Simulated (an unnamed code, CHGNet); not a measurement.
For ZrGe2 (model structure, started from the AlB2 type, P6/mmm, No. 191, 3 atoms in the cell), the machine-learned potential CHGNet 0.3.0 (trained on PBE and PBE+U data) gives:

| Property | Value |
|---|---|
| lattice constant a | 4.448 Å |
| lattice parameter c | 3.203 Å |

Task: What does LDA (PAW; the unnamed code) give for the same quantities?

Result: 
- lattice constant a: 4.281 Å (falls by 3.8 %)
- lattice parameter c: 3.418 Å (grows by 6.7 %)

Changes are worked out from the printed values.

Unless a cell is named, each level is at its own relaxed cell (CHGNet 0.3.0 18.30, LDA 18.08 Å³/atom).

Caveats: the cell moved over 20 % in volume from its start (CHGNet 0.3.0). The unnamed code's density-functional and Hartree–Fock values are scalar-relativistic unless marked +SOC, with PAW data made under PBE.

A model structure was made by putting elements into a prototype or built by hand; it is no filed structure, need not be a known phase, and can be a saddle point held by its symmetry.
